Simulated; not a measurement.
```
PtS2
1.0
    3.61947     0.00000     0.00000
    1.80974     3.13456     0.00000
    0.00000     0.00000     4.58609
Pt S
1 2
Direct
  0.00000   0.00000   0.00000
  0.66667   0.66667   0.25877
  0.33333   0.33333   0.74123
```

No spin polarisation.

Calculations: Kohn–Sham DFT with the PBE-D3(BJ) functional, run with PAW and 420 eV plane waves, no SOC. Γ-centred 15×15×10 mesh, Fermi–Dirac width 0.05 eV.

### Question
Predict the pressure, band gap and space group.

### Answer
* **Pressure (mean of the normal stresses, compression positive)**: -1.6 GPa
* **Band gap**: zero
* **Space group**: P-3m1 (No. 164)

With Pt present, leaving out spin-orbit coupling can change the band edges. The cells carry an imposed strain or load. Stability against distortions was not tested. The final runs are not spin-polarised. The cell was made from PtS$_{2}$ in the CdI2 type structure (space group P-3m1, No. 164; layered, stacked along the Cartesian z axis) by this change: biaxial strain +1.00 %, plane normal [001], relaxed out of plane. The zero or small gap of PtS2 can change with the level of theory.
